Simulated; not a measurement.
# A computed series for ZnS: response to strain

Base system: ZnS in the zinc blende structure (space group F-43m, No. 216).

```yaml
crystal:
  lattice:
    - [0.00000, 2.72172, 2.72172]
    - [2.72172, 0.00000, 2.72172]
    - [2.72172, 2.72172, 0.00000]
  atoms:
    - { symbol: Zn, position: [0.00000, 0.00000, 0.00000] }
    - { symbol: S, position: [0.25000, 0.25000, 0.25000] }
```

Cartesian axes are those of the cell as printed.

Strains are applied to the cell and any free atomic positions relax.

Computed with DFT with PBE, PAW potentials and a 420 eV plane-wave cutoff, scalar-relativistic without spin-orbit coupling.

Notes on the quantities. energy relative to the base: free energy F; pressure: mean of the normal stresses, compression positive.

| case | band gap | energy relative to the base | volume per atom | pressure |
|---|---|---|---|---|
| base | 2.02 eV | 0 meV/atom | 20.16 Å³ | 0.1 kbar |
| uniaxial strain ε_zz = −3.00 % | 2.08 eV | +5.6 meV/atom | 19.56 Å³ | 22.5 kbar |
| uniaxial strain ε_zz = −2.50 % | 2.07 eV | +3.9 meV/atom | 19.66 Å³ | 18.5 kbar |
| uniaxial strain ε_zz = −2.00 % | 2.06 eV | +2.5 meV/atom | 19.76 Å³ | 14.6 kbar |
| uniaxial strain ε_zz = −1.50 % | 2.05 eV | +1.4 meV/atom | 19.86 Å³ | 10.9 kbar |
| uniaxial strain ε_zz = −1.00 % | 2.04 eV | +0.6 meV/atom | 19.96 Å³ | 7.2 kbar |
| uniaxial strain ε_zz = −0.50 % | 2.03 eV | +0.2 meV/atom | 20.06 Å³ | 3.6 kbar |
| uniaxial strain ε_zz = +1.00 % | 1.96 eV | +0.6 meV/atom | 20.36 Å³ | -6.7 kbar |
| uniaxial strain ε_zz = +1.50 % | 1.93 eV | +1.3 meV/atom | 20.46 Å³ | -10.0 kbar |
| uniaxial strain ε_zz = +3.00 % | 1.85 eV | +5.3 meV/atom | 20.77 Å³ | -19.4 kbar |

Stability against distortions was not tested.
